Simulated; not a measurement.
Consider the following.

End structure of the (10-11) surface of Bi2Te3 in its 1x1 cell (cut with top plane Bi, bottom plane Bi), relaxed from an ideal cut (the real face may reconstruct), outermost plane spacing 0.75 Å in the ideal cut (one of several cuts of this face), with 2 Bi a cell over the bulk's ratio:

```yaml
crystal:
  lattice:
    - [4.38739, 0.00000, 0.00000]
    - [2.19370, 10.17221, 0.00000]
    - [0.00000, 0.00000, 28.50000]
  atoms:
    - { symbol: Bi, position: [0.40078, 0.20026, 0.29092] }
    - { symbol: Bi, position: [0.14536, 0.71455, 0.31766] }
    - { symbol: Te, position: [0.83047, 0.34051, 0.33757] }
    - { symbol: Te, position: [0.53124, 0.94154, 0.35073] }
    - { symbol: Te, position: [0.22009, 0.56085, 0.40073] }
    - { symbol: Bi, position: [0.94963, 0.10507, 0.41510] }
    - { symbol: Bi, position: [0.63431, 0.73087, 0.44761] }
    - { symbol: Te, position: [0.37155, 0.26005, 0.46841] }
    - { symbol: Te, position: [0.04651, 0.90699, 0.50000] }
    - { symbol: Te, position: [0.72147, 0.55392, 0.53159] }
    - { symbol: Bi, position: [0.45870, 0.08310, 0.55239] }
    - { symbol: Bi, position: [0.14339, 0.70890, 0.58490] }
    - { symbol: Te, position: [0.87293, 0.25312, 0.59927] }
    - { symbol: Te, position: [0.56178, 0.87243, 0.64927] }
    - { symbol: Te, position: [0.26254, 0.47346, 0.66243] }
    - { symbol: Bi, position: [0.94766, 0.09942, 0.68234] }
    - { symbol: Bi, position: [0.69223, 0.61371, 0.70908] }
```

Model: 17-atom slab, Bi8Te9, 12.1 Å thick at the start, 6x3x1 mesh, Fermi-Dirac 0.025 eV, dipole correction, all atoms relaxed; held to the part of the start's symmetry that mesh and held atoms allow; no spin (no spin-polarised run to compare, though such a face may carry moments), no spin-orbit, no U. The slab shows no gap on its mesh.

### Question
What is the computed work function of the top face (PBE with D3(BJ) dispersion)?

### Answer
3.67 eV

### Question
Predict the ionisation potential (bulk valence edge below the top vacuum level) from PBE with D3(BJ) dispersion.

### Answer
3.71 eV
